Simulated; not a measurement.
A junction of AlAs and ZnS (wurtzite type) with the (10-10) plane, the lattice of AlAs, plain interfaces has a valence offset of -1.11 eV and a conduction offset of -0.84 eV (ZnS less AlAs; cell of 4/4 layers).

Plane-wave PAW runs of the program at 420 eV without spin–orbit coupling: superlattices relaxed at PBE give the line-up of the potential, and HSE06 the edges of the strained bulks, on coarser meshes and at the points of PBE's edges. Conduction edges are the lowest valleys, and lattices are PBE's, which mostly lie over measured ones. Materials are held in the type named, stable or not, and perovskites are cubic and untilted by symmetry.

The pair is picked from cases where an offset moves by 0.05 eV or more; larger jumps than 0.2 eV per 1 % of strain are left out as doubtful line-ups.

**Question.** How do they change on going to the lattice of ZnS, all else kept?

**Answer.** The valence offset moves by -0.46 eV to -1.57 eV, and the conduction offset moves by +0.88 eV to +0.04 eV.
